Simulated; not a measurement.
The reference is SiC in the wurtzite structure (space group P6_3mc, No. 186; a = 3.0759 Å, c = 5.0477 Å).

One thing is altered: a hydrostatic pressure of 1.5 GPa.

Levels (PAW): PBEsol (420 eV, without spin-orbit coupling); r2SCAN (500 eV, no SOC).

The geometry is relaxed with PBEsol.

- PBEsol lowest conduction level above the VBM at special points: K 2.11 eV; M 2.67 eV; L 3.19 eV; Γ 4.79 eV
- PBEsol smallest direct gap: 3.87 eV
- PBEsol gap character: indirect, Γ → K

Q: Predict the lowest conduction level above the VBM at special points, smallest direct gap and gap character from r2SCAN.

A: The lowest conduction level above the VBM at special points changes from K 2.11 eV; M 2.67 eV; L 3.19 eV; Γ 4.79 eV to K 2.64 eV; M 3.23 eV; L 3.73 eV; Γ 5.42 eV; the smallest direct gap grows by 0.62 eV (3.87 eV → 4.49 eV); the gap character is still indirect, Γ → K.

Single points use the geometry relaxed with PBEsol. Their cutoffs differ, which shifts pressures a little. Load acts through the strain it causes; cell and atoms are relaxed under it. No phonon test of stability was made.
